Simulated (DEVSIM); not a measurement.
**Schottky contact on n-type In0.49Ga0.51P**

Device: Schottky contact on n-type In0.49Ga0.51P, at 350 K.

| layer (left to right) | material | thickness (μm) | Nd (cm⁻³) | τn (s) | τp (s) |
|---|---|---|---|---|---|
| 1 | In0.49Ga0.51P | 7.90 | 1.5e15 | 9.2e-8 | 9.2e-8 |

Left contact: Schottky, work function 5.13 eV, emission velocity 2.7e6 cm/s. Right contact: ohmic. Voltage is applied to the left contact. Recombination: SRH at mid-gap, radiative. Mobility is constant in doping.

Constants are typed, rounded textbook-type inputs, not results; the design itself was drawn at random and stands for no fabricated device. Values at 300 K; Nc and Nv go as T^1.5, mobilities as T to minus their exponent, the gap by Varshni's rule with the affinity fixed.

```csv
parameter,In0.49Ga0.51P
gap (eV),1.89
affinity (eV),4
permittivity,11.8
Nc (cm⁻³),9e17
Nv (cm⁻³),1.3e19
μn (cm²/Vs),1500
μp (cm²/Vs),80
T exponent of μn,1.66
T exponent of μp,2
B (cm³/s),1e-10
Varshni α (eV/K),0.0005
Varshni β (K),250
```

Simulated with DEVSIM: 1D drift-diffusion, Boltzmann statistics, complete ionisation; no tunnelling, impact ionisation, image-force lowering or self-heating. Metal contacts follow the ideal Schottky-Mott rule: no Fermi-level pinning, no interface dipoles.

The potential step across the device at zero bias is 0.930 V. The largest field in the device at zero bias comes out as 20000 V/cm. The dark forward voltage at 1 A/cm² is 0.746 V and the dark forward voltage at 100 A/cm² is 1.171 V.

Dark forward current:

(V (V), J (A/cm²)): (0.05, 1.0e-10); (0.15, 3.4e-9); (0.25, 9.2e-8); (0.35, 2.5e-6); (0.45, 6.8e-5); (0.55, 0.0018); (0.65, 0.049); (0.75, 1.1); (0.85, 11); (0.95, 34); (1.10, 78); (1.20, 110); (1.30, 140); (1.40, 180); (1.50, 210); (1.60, 240); (1.70, 280); (1.80, 310); (1.90, 350); (2.00, 380)

Small-signal capacitance in reverse bias (quasi-static):

```
V (V)  C (nF/cm²)
-----  ----------
-0.04        11.6
-0.1         11.2
-0.2         10.7
-0.3         10.2
-0.4         9.83
-0.6         9.15
-0.8         8.59
-1           8.13
-1.3         7.55
-1.6         7.09
-2           6.58
```
